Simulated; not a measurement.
The complex Ti vacancy + Al on the Ti site in hcp Ti (the Ti site; Ti 2.88 Å away) and its isolated parts, neutral cells.

These are PBE, PAW (plane waves to 420 eV) values and carry that method's errors. Set-up: 48-site cell; 4×4×4 shifted k-points; no Hubbard U; not converged in cell size; the relaxation kept the symmetry of the starting site; flagged in the runs: for some of the defects a host that isn't quite at rest in this cell.

| defect | charge | E_f, elements as references (eV) |
|---|---|---|
| Ti vacancy | 0 | 2.10 |
| Al on the Ti site | 0 | -0.90 |

Task: Is the complex bound, and by how much?

Result: The complex has E_f = 1.25 eV, and its binding energy (positive if bound) is 2.10 + -0.90 − (1.25) = -0.05 eV, within the error of this cell, so no clear binding.
